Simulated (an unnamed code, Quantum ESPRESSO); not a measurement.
## NbIr (P4/mmm, 2 atoms in the cell) computed with different codes at matched settings

Self-consistent single point.

```yaml
crystal:
  lattice:
    - [2.87823, 0.00000, 0.00000]
    - [0.00000, 2.87823, 0.00000]
    - [0.00000, 0.00000, 3.87415]
  atoms:
    - { symbol: Nb, position: [0.50000, 0.50000, 0.50000] }
    - { symbol: Ir, position: [0.00000, 0.00000, 0.00000] }
```

Shared settings, as the unnamed code writes them: kpoints.mp_grid.grid = 9 9 7; magnetization.spin_orbit = true; scf.occupations.method = fermi_dirac; scf.occupations.width = 0.0073 Ry. Potentials and cutoffs stand in the table.

```tsv
code	model	pressure (GPa)	cutoff
Quantum ESPRESSO	LDA (PZ), spin-orbit coupling, PseudoDojo fully relativistic norm-conserving (PBE) pseudopotentials	-11.64	85 Ry
unnamed code	LDA (PW92) with spin-orbit coupling, PAW files made with PBE	-12.62	default
```

The spread over the programs that give each value: pressure within 0.98 GPa.

The unnamed code's pressure is given at a fixed set of plane waves, as the other plane-wave codes print theirs; with its correction for the finite basis it is -12.50 GPa. The same LDA comes in different parametrisations, which differ slightly.

The starting cell comes from a database of computed structures (which also holds hypothetical and non-ambient phases and stackings), without a prior relaxation at this level.

Left out of this page: Elk and FLEUR (not drawn, or without a comparable value).

Keys are those of the unnamed code.
